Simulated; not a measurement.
Starting structure for F on the 1x1 (100) surface of rock-salt MgO (cut with top plane Mg + O), one in a 1x1 cell, started at the site 'bridge Mg-O (span 2.1 Å)'.

Host crystal: rock-salt MgO, with a band gap (PBE, scalar-relativistic without spin-orbit coupling).

```yaml
crystal:
  lattice:
    - [3.00776, 0.00000, 0.00000]
    - [0.00000, 3.00776, 0.00000]
    - [0.00000, 0.00000, 25.50000]
  atoms:
    - { symbol: Mg, position: [0.50000, 0.50000, 0.37584] }
    - { symbol: O, position: [0.00000, 0.00000, 0.37390] }
    - { symbol: Mg, position: [0.00000, 0.00000, 0.45809] }
    - { symbol: O, position: [0.50000, 0.50000, 0.45846] }
    - { symbol: Mg, position: [0.50000, 0.50000, 0.54191] }
    - { symbol: O, position: [0.00000, 0.00000, 0.54154] }
    - { symbol: Mg, position: [0.00000, 0.00000, 0.62416] }
    - { symbol: O, position: [0.50000, 0.50000, 0.62610] }
    - { symbol: F, position: [0.25000, 0.25000, 0.69198] }
```

Method: PBE (plane waves to 420 eV, PAW).

Model: 9-atom slab, 6.4 Å thick at the start under the adsorbate (thin: gaps and levels are the slab's own), 6x6x1 mesh, Fermi-Dirac 0.01 eV, dipole correction, 4 atoms held, the rest relaxed; held to the start's symmetry, so lower structures may exist; spin-polarised, no spin-orbit, no U, no dispersion correction. Held atoms (counted from 1): 1, 2, 3, 4.

Which atoms move most when this structure relaxes, how far, and what energy is gained?

the energy falls by 0.45 eV. The run ends with a moment of 1.0 μB a cell. At the end it is bonded to Mg. In PBE it is, or lies within 0.03 eV of, the lowest of the starts that converged. Moves over a fifth of the largest (Å, atoms counted from 1):

```tsv
atom	Δx	Δy	Δz
Mg7	0.08	0.08	0.42
F9	0.24	0.24	0.09
O8	0.21	0.21	-0.09
```

Path of the relaxation:

| step | E − E_final (eV) |
|---|---|
| 1 | 0.448 |
| 2 | 0.181 |
| 3 | 0.046 |
| 4 | 0.011 |
| 5 | 0.002 |
| 6 | 0.000 |
| 7 | 0.000 |
